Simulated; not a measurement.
Effect of Sb on a N site on TaN

The parent structure is a 16-atom supercell of TaN in the rock salt structure (space group Fm-3m, No. 225; a = 4.4170 Å) at its relaxed geometry.

The change: a neutral Sb on a N site, atoms relaxed at fixed cell, starting from a slightly rattled geometry.

Computed with PBE (PAW; 420 eV plane waves; no spin-orbit coupling). Settings: 7×7×7 k-points, 0.05 eV Fermi–Dirac smearing.

The pressure goes from zero to 48.2 GPa and the largest displacement of a host atom from its site in the perfect cell comes out as 0.38 Å.

In so small a cell the defect repeats every few ångströms: this is an ordered compound, not a dilute defect. All final runs are without spin polarisation. The defect cell is not spin-polarised. This is not the structure that TaN has at room temperature and ambient pressure.
